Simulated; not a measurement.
Base system: AgI in the rock salt structure (space group Fm-3m, No. 225; a = 6.031 Å; a model cell, its experimental status unchecked).

Levels (PAW): PBE-D3(BJ) (420 eV, scalar-relativistic without spin-orbit coupling); HSE06 (420 eV, no spin-orbit coupling).

Its gap is 0.55 eV with PBE-D3(BJ) and 1.68 eV with HSE06.

Perturbation: cell and atoms relaxed at a pressure of 1.5 GPa.

With PBE-D3(BJ) the gap becomes 0.46 eV.

Task: If the HSE06 correction stayed the same, what would the HSE06 gap be, and what does the HSE06 run give?

Result: A rigid correction of +1.13 eV gives 1.59 eV. The HSE06 run gives 1.58 eV, so the two effects roughly add.

Single points use the geometry relaxed with PBE-D3(BJ). HSE06 was sampled on its mesh, a few special points and the semilocal edge points, so its gap is an upper bound. With I present, leaving out spin-orbit coupling can change the band edges. Load acts through the strain it causes; cell and atoms are relaxed under it. No phonon test of stability was made. The base started in Pnma and relaxed to Fm-3m at this level. This is not the structure that AgI has at room temperature and ambient pressure.
